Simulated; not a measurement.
The reference is CsPbBr3 in the cubic perovskite structure (space group Pm-3m, No. 221; a = 6.003 Å). Axes: x, y, z lie along the cube axes.

All numbers come from Kohn–Sham DFT with the PBE functional, run with PAW and 420 eV plane waves, without spin-orbit coupling.

Before the change:

- Band gap: 1.78 eV

The change: biaxial strain −3.30 %, plane normal [111], relaxed out of plane (Cartesian); in-plane vectors clamped, the third vector and the atoms free.

Q: Predict the new band gap, energy relative to the base and in-plane stress.

A: The band gap decreases by 0.14 eV, from 1.78 eV to 1.64 eV; the energy grows by 5.9 meV/atom; the mean in-plane stress (compression positive) comes out as +0.7 GPa.

With Pb present, leaving out spin-orbit coupling can change the band edges. Stability against distortions was not tested. Many cubic perovskites are stable only at high temperature; tilts and polar distortions were not tested. This is not the structure that CsPbBr3 has at room temperature and ambient pressure.
